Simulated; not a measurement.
**AgI: element substitutions**

Start from AgI in the rock salt structure (space group Fm-3m, No. 225; a = 5.985 Å).

Each row replaces one element on all its sites; cell and atoms are relaxed.

Calculations: PBEsol/PAW, no spin-orbit coupling.

Candidates:
(a) I → S
(b) Ag → Pd
(c) I → Sb
(d) Ag → Cd

Before the change:

The volume per atom comes out as 26.80 Å³.

Problem. Order them by volume per atom, lowest first.

Solution. (a) I → S (17.37 Å³), (b) Ag → Pd (22.27 Å³), (c) I → Sb (22.82 Å³), (d) Ag → Cd (32.08 Å³)

Swap products start from the parent's structure and symmetry; they can be hypothetical, and stability was not tested. Run without spin polarisation: AgS (odd electron count), PdI (odd electron count) and CdI (odd electron count). Rock-salt AgI is a known high-pressure phase, not the ambient-pressure structure; here it is relaxed at zero pressure.
